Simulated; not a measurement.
BaS, response to strain

Consider BaS in the rock salt structure (space group Fm-3m, No. 225).

```xyz
2
Lattice="0.0000 3.2144 3.2144 3.2144 0.0000 3.2144 3.2144 3.2144 0.0000" Properties=species:S:1:pos:R:3 pbc="T T T"
Ba     0.0000     0.0000     0.0000
S      3.2144     3.2144     3.2144
```

Strains are applied to the cell and any free atomic positions relax.

The values are results of PBE (plane waves to 420 eV, PAW, spin-orbit coupling left out), not measurements.

| isotropic strain (%) | pressure (GPa) |
|---|---|
| -2 | 2.9 |
| -1.5 | 2.1 |
| -0.5 | 0.6 |
| 0 | 0.0 |
| 0.5 | ? |
| 1 | -1.2 |
| 1.5 | -1.7 |
| 2 | -2.2 |
| 3 | -3.0 |

### Question
Fit P = P₀ − Bδ + Cδ² with δ = (1 + ε)³ − 1 to the rows shown and predict the withheld row.

### Answer
Least squares on the printed values gives P₀ = 0.0 GPa, B = 42.6 GPa, C = 114 GPa (largest residual 0.0 GPa); this predicts -0.6 GPa, and the run gives -0.6 GPa, in agreement.

No phonon test of stability was made.

The program is a first-principles code.
